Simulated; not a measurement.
## ZnS (space group R3m, No. 160)

```
CELL_PARAMETERS angstrom
      1.89248     1.09263    12.39208
     -1.89248     1.09263    12.39208
      0.00000    -2.18525    12.39208
ATOMIC_POSITIONS crystal
  Zn 0.41666 0.41666 0.41666
  Zn 0.00014 0.00014 0.00014
  Zn 0.58347 0.58347 0.58347
  Zn 0.83332 0.83332 0.83332
  S  0.64594 0.64594 0.64594
  S  0.89582 0.89582 0.89582
  S  0.47905 0.47905 0.47905
  S  0.06250 0.06250 0.06250
```

Calculations: PBEsol, no SOC. Settings: 10×10×10 k-points, 0.05 eV Fermi–Dirac smearing.

```json
{
  "volume_per_atom": "19.22 Å³",
  "density": "4.21 g/cm³",
  "band_gap": "2.12 eV, direct at Γ",
  "electron_mass": "0.16 mₑ along c, 0.17 mₑ across",
  "total_energy": "-2083.719 eV/atom (σ→0; compares only within this code and set-up)"
}
```

Effective masses come from finite differences of ±0.01 Å⁻¹. No phonon test of stability was made. This is not the structure that ZnS has at room temperature and ambient pressure.
